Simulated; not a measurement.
We consider 1T (CdI2-type) MgBr2, described by HSE06-D3(BJ) (PAW).

Numerical settings: plane-wave cutoff 500 eV, 6×6×4 k mesh (along the axes of the cell as run), gaussian smearing 0.02 eV, scalar-relativistic PAW data made under PBE.

Computed at the level's own relaxed cell.

Estimate the equilibrium volume per atom, lattice parameter a and c axis length that the calculation returns.


equilibrium volume per atom: 25.47 Å³/atom
lattice parameter a: 3.788 Å
c axis length: 6.148 Å

The computed numbers hold no vibrational or temperature effects.

It cost about 15 core-minutes (a rough figure) of CPU time.

The program is a first-principles code.
